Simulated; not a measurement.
**CsSnI3, pressure series**

The parent structure is CsSnI3 in the cubic perovskite structure (space group Pm-3m, No. 221; a = 6.271 Å).

Cell and atoms are relaxed at each pressure.

Levels (PAW, earlier PAW set): PBE (420 eV, spin-orbit coupling left out); r2SCAN (500 eV, no spin-orbit coupling).

The base cell above is that of PBE; each level relaxes its own structures.

```
case              volume per atom, PBE  volume per atom, r2SCAN
----------------  --------------------  -----------------------
pressure −2 GPa               61.37 Å³                 57.19 Å³
pressure −1 GPa               53.70 Å³                 51.56 Å³
pressure 0.3 GPa              48.74 Å³                 47.45 Å³
pressure 0.7 GPa              47.64 Å³                 46.49 Å³
pressure 1.5 GPa              45.79 Å³                 44.82 Å³
pressure 3 GPa                43.11 Å³                 42.43 Å³
pressure 5 GPa                40.52 Å³                 40.03 Å³
pressure 7.5 GPa              38.11 Å³                 37.80 Å³
pressure 10 GPa               36.26 Å³                 36.05 Å³
```

PBE lies above r2SCAN in every row, by 0.21 Å³ to 4.18 Å³. They put the cases in the same order.

The mesh was chosen for an insulator and is coarse for the gapless case. Load acts through the strain it causes; cell and atoms are relaxed under it. Stability against distortions was not tested. No other phases were tried under pressure. The final runs are not spin-polarised. Many cubic perovskites are stable only at high temperature; tilts and polar distortions were not tested.
